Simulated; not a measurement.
Structures of equal composition on the (115) surface of silicon: 2 pairs of surface atoms bonded, Cl on 5 of 6 dangling bonds, none on a paired Si at depth 0.0 Å; 2 pairs of surface atoms bonded, Cl on 5 of 6 dangling bonds, none on a one-bond Si at depth 0.8 Å; 2 pairs of surface atoms bonded, Cl on 5 of 6 dangling bonds, none on a paired Si at depth 1.1 Å. The slabs are 2x1 cells, to which the counts of bonds and the moments refer. They share one bottom face, and each structure is named by its start. These are constructed structures in small cells; real faces may alloy, dewet or reconstruct in larger ones, and not all known structures of the face are among them. Slabs of about 16 Å, Fermi-Dirac smearing of 0.025 eV. Bottom of the slabs: built like the top, H on every dangling bond, free. Relaxed from the named starts with such symmetry as they have, on meshes of like density; energies extrapolated to zero smearing; spin only where a row says so; no spin-orbit coupling, no U. Brackets mark spin-polarised runs, whose order is one that fits the cell. Where a second, spin-polarised start was run, the lower counts.

Computed with PBE (plane waves to 420 eV, PAW).

Question: Order them by energy per 1x1 cell (lowest first) at the level PBE.

Answer: 2 pairs of surface atoms bonded, Cl on 5 of 6 dangling bonds, none on a one-bond Si at depth 0.8 Å (0.000 eV [spin, 1.0 μB a cell], gap 0.67 eV on the mesh), 2 pairs of surface atoms bonded, Cl on 5 of 6 dangling bonds, none on a paired Si at depth 1.1 Å (0.014 eV [spin, 1.0 μB a cell], gap 0.53 eV on the mesh), 2 pairs of surface atoms bonded, Cl on 5 of 6 dangling bonds, none on a paired Si at depth 0.0 Å (0.070 eV [spin, 1.0 μB a cell], gap 0.61 eV on the mesh)
